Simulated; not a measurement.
Surface energy of faces of hcp Os in PBE and in LDA, in the program (plane waves, PAW). Symmetric slabs relaxed with PBE from ideal cuts in 1x1 cells (the lowest computed cut and spin start of each face; real faces may reconstruct in larger cells); LDA values are single points on them, with the bulk at the same level. No spin-orbit coupling, no U.

```csv
face,PBE (J/m²),LDA (J/m²)
(0001),2.96,3.52
(10-10),3.43,3.98
(10-11),3.47,4.03
(10-12),3.62,?
(11-20),4.14,4.73
(11-21),3.98,4.62
(11-22),3.81,4.42
(11-23),3.93,4.56
(20-21),3.57,4.14
```

Question: Fit a straight line y = a·x + b by least squares to the 8 complete rows (x: PBE (J/m²); y: LDA (J/m²)).

Answer: the means are x̄ = 3.6612 and ȳ = 4.2500; Σ(x − x̄)² = 1.0153 and Σ(x − x̄)(y − ȳ) = 1.0828, so a = 1.066 and b = ȳ − a·x̄ = 0.345. The largest residual is 0.031.

Question: What does the line predict for the withheld row, (10-12), and what did the calculation give?

Answer: the line gives 4.21; the calculation gave 4.24, a miss of 0.03, of the size of the fitted rows' scatter and rounding.

The program is a first-principles code.
